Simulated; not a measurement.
The starting structures come from a database of crystals and need not be the phases stable at ambient conditions.

 Where the default PAW files enter, the runs use the earlier of the program's two default sets.

By LDA and PBEsol, the system below comes out a metal.

Given:

```xyz
8
Lattice="3.4509 0.0000 0.0000 0.0000 5.7707 0.0000 0.0000 0.0000 5.3296" Properties=species:S:1:pos:R:3 pbc="T T T"
Ni     2.5882     1.7847     2.6944
Ni     0.8627     3.9860     2.6353
Ni     0.8627     4.6701     5.3001
Ni     2.5882     1.1007     0.0295
Ge     2.5882     5.2688     3.6756
Ge     0.8627     0.5019     1.6540
Ge     0.8627     2.3834     4.3188
Ge     2.5882     3.3873     1.0108
```

Space group of this cell: Pnma. The cell is taken as given; by PBEsol its mean pressure is -1.7 GPa.

G/A is the ballistic conductance of the perfect crystal per cross-sectional area, without scattering. The current runs along the normal of the first two printed vectors. All runs by the program, plane waves and PAW, without spin-orbit coupling; the base is PBEsol.

```
run                                                      mean pressure (GPa)  G/A, both spins (10¹⁵ S/m²)
-------------------------------------------------------  -------------------  ---------------------------
base                                                                    -1.7                         0.58
all lengths scaled by 0.98                                               9.3                   (withheld)
all lengths scaled by 1.02                                              -9.7                         0.54
lda in place of pbesol                                                  -6.4                         0.58
lengths across the current scaled by 0.98, ions clamped                  5.1                         0.59
lengths across the current scaled by 1.02, ions clamped                 -7.1                         0.55
lengths along the current scaled by 0.97, ions clamped                   3.7                         0.59
lengths along the current scaled by 1.03, ions clamped                  -6.1                   (withheld)
```

**Question.** What belongs in the gaps?

**Answer.** 
- all lengths scaled by 0.98, G/A, both spins (10¹⁵ S/m²): 0.60
- lengths along the current scaled by 1.03, ions clamped, G/A, both spins (10¹⁵ S/m²): 0.56
